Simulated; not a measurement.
Take Eu in the bcc (W type) structure (space group Im-3m, No. 229; ferromagnetic) as the base.

```xyz
1
Lattice="-2.1919 2.1919 2.1919 2.1919 -2.1919 2.1919 2.1919 2.1919 -2.1919" Properties=species:S:1:pos:R:3 pbc="T T T"
Eu     0.0000     0.0000     0.0000
```

Cartesian axes are those of the cell as printed.

All numbers come from PBE (plane waves to 420 eV, PAW, no SOC).

Before the change:

| Quantity | Value |
|---|---|
| Shortest interatomic distance | 3.797 Å |
| Largest site moment | 7.01 μB |

The change: a free-standing slab of 5 layers (5 atoms, 1 a layer) is cut normal to [110], with 15 Å of vacuum and the in-plane cell held at bulk.

Estimate the effect on the excess energy per area of both faces, shortest interatomic distance, change of the spacing d12 from its bulk value of 3.100 Å and largest site moment.

The excess energy per area of both faces (slab less bulk energy over the cell's area: twice a surface energy) comes out as 1.02 J/m² (uncertain by up to 0.06 J/m²); the shortest interatomic distance shrinks by 0.064 Å (3.797 Å → 3.733 Å); the change of the spacing d12 from its bulk value of 3.100 Å comes out as -2.5 %; the largest site moment grows by 0.064 μB (7.01 μB → 7.08 μB).

Other magnetic orders, which the real material may have, were not ruled out. The state of the 4f shell was not checked for lower solutions. Slab and bulk use different k-meshes, which limits the precision of the excess energy. No phonon test of stability was made.

The program is a code for electronic structure.
